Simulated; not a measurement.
Step 2 of the relaxation of H interstitial in hcp Ti, charge 0: positions (Å) and forces (eV/Å). Level of theory: PBE, PAW (plane waves to 420 eV). 4×4×4 shifted k-points, no spin polarisation. The relaxation began from host sites. No random moves were made, so the site's symmetry is held. Other starts of this defect can end lower.

```
49
Lattice="8.8159 0.0000 0.0000 0.0000 10.1797 0.0000 0.0000 0.0000 9.3031" Properties=species:S:1:pos:R:3:forces:R:3 pbc="T T T"
Ti    -0.0118     1.7040     1.1719   -0.0512    0.0171    0.0062
Ti    -0.0022     3.4006     3.4841   -0.0051   -0.0112   -0.0109
Ti     1.4697     0.8494     3.4890    0.0495   -0.0253   -0.0286
Ti     1.4701     4.2391     1.1668    0.0145    0.0260   -0.0023
Ti    -0.0046     1.7017     5.7992    0.0133   -0.0119    0.0127
Ti    -0.0022     3.3919     8.1306   -0.0240   -0.0135    0.0070
Ti     1.4054     0.8858     8.1380    0.2740   -0.1564    0.0650
Ti     1.4657     4.2446     5.8133   -0.0105   -0.0021    0.0081
Ti    -0.0022     6.7878     1.1725   -0.0240    0.0135   -0.0070
Ti    -0.0046     8.4780     3.5039    0.0133    0.0119   -0.0127
Ti     1.4657     5.9352     3.4897   -0.0105    0.0021   -0.0081
Ti     1.4054     9.2940     1.1650    0.2740    0.1564   -0.0650
Ti    -0.0022     6.7792     5.8190   -0.0051    0.0112    0.0109
Ti    -0.0118     8.4758     8.1311   -0.0512   -0.0171   -0.0062
Ti     1.4701     5.9407     8.1363    0.0145   -0.0260    0.0023
Ti     1.4697     9.3303     5.8141    0.0495    0.0253    0.0286
Ti     2.9386     1.7709     1.1624    0.0000   -0.3219   -0.0700
Ti     2.9386     3.4008     3.4981    0.0000   -0.0004   -0.0136
Ti     4.4076     0.8494     3.4890   -0.0495   -0.0253   -0.0286
Ti     4.4072     4.2391     1.1668   -0.0145    0.0260   -0.0023
Ti     2.9386     1.6976     5.8134    0.0000   -0.0623    0.0332
Ti     2.9386     3.4109     8.1275    0.0000    0.0498    0.0005
Ti     4.4718     0.8858     8.1380   -0.2740   -0.1564    0.0650
Ti     4.4116     4.2446     5.8133    0.0105   -0.0021    0.0081
Ti     2.9386     6.7689     1.1755    0.0000   -0.0498   -0.0005
Ti     2.9386     8.4822     3.4897    0.0000    0.0623   -0.0332
Ti     4.4116     5.9352     3.4897    0.0105    0.0021   -0.0081
Ti     4.4718     9.2940     1.1650   -0.2740    0.1564   -0.0650
Ti     2.9386     6.7789     5.8049    0.0000    0.0004    0.0136
Ti     2.9386     8.4089     8.1406    0.0000    0.3219    0.0700
Ti     4.4072     5.9407     8.1363   -0.0145   -0.0260    0.0023
Ti     4.4076     9.3303     5.8141   -0.0495    0.0253    0.0286
Ti     5.8890     1.7040     1.1719    0.0512    0.0171    0.0062
Ti     5.8795     3.4006     3.4841    0.0051   -0.0112   -0.0109
Ti     7.3466     0.8451     3.4857    0.0000   -0.0140   -0.0194
Ti     7.3466     4.2443     1.1614    0.0000    0.0246    0.0226
Ti     5.8819     1.7017     5.7992   -0.0133   -0.0119    0.0127
Ti     5.8794     3.3919     8.1306    0.0240   -0.0135    0.0070
Ti     7.3466     0.8528     8.1264    0.0000    0.0752    0.0195
Ti     7.3466     4.2404     5.8113    0.0000    0.0107   -0.0062
Ti     5.8794     6.7878     1.1725    0.0240    0.0135   -0.0070
Ti     5.8819     8.4780     3.5039   -0.0133    0.0119   -0.0127
Ti     7.3466     5.9394     3.4917    0.0000   -0.0107    0.0062
Ti     7.3466     9.3270     1.1766    0.0000   -0.0752   -0.0195
Ti     5.8795     6.7792     5.8190    0.0051    0.0112    0.0109
Ti     5.8890     8.4758     8.1311    0.0512   -0.0171   -0.0062
Ti     7.3466     5.9354     8.1417    0.0000   -0.0246   -0.0226
Ti     7.3466     9.3346     5.8173    0.0000    0.0140    0.0194
H      2.9386     0.0000     0.0000    0.0000    0.0000    0.0000
```

The cell's energy here lies 0.035 eV above the relaxed end, reached after 4 steps.
